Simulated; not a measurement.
Step by step: formation energy of BAs (Pnma) from the elements

Consider the formation energy of BAs (Pnma) from the elements. Reaction: B (R-3m) + As (R-3m) → BAs (Pnma). The sign is products less reactants. The value is per atom of the solid.

BAs (Pnma), 8 atoms in the cell; this is a structure built by hand that this text hasn't matched to a measured one. Conventional cell: a = 6.540 Å, b = 3.413 Å, c = 5.683 Å, α = β = γ = 90.00°.

Method: PAW, neutral cells at 0 K with nuclei at rest, on structures from PBE+D3(BJ). The program runs with its default PAW set. Other levels take these structures. The lattices are those relaxed with PBE+D3(BJ), so at other levels the solids can be strained, which adds to the spread.

Total energies of the cells in eV, at zero smearing width. They compare only within one column; the weights balance every element.

```
cell        atoms  weight    PBE+D3(BJ)          RPBE
----------  -----  ------  ------------  ------------
BAs (Pnma)      8      +3  -20048.64600  -20074.31463
B (R-3m)       12      −1   -1873.46252   -1883.98291
As (R-3m)       2      −6   -9713.10870   -9723.88563
```

PBE+D3(BJ): 3 × (-20048.64600) − (-1873.46252) − 6 × (-9713.10870) = 6.177 eV; dividing by 24 atoms gives 0.26 eV/atom.

RPBE: 3 × (-20074.31463) − (-1883.98291) − 6 × (-9723.88563) = 4.353 eV; dividing by 24 atoms gives 0.18 eV/atom.

What follows from the PBE+D3(BJ) value: A formula unit of BAs has 2 atoms, so it forms with 0.2574 × 2 = 0.515 eV, or 49.7 kJ/mol at 96.485 kJ/mol per eV.
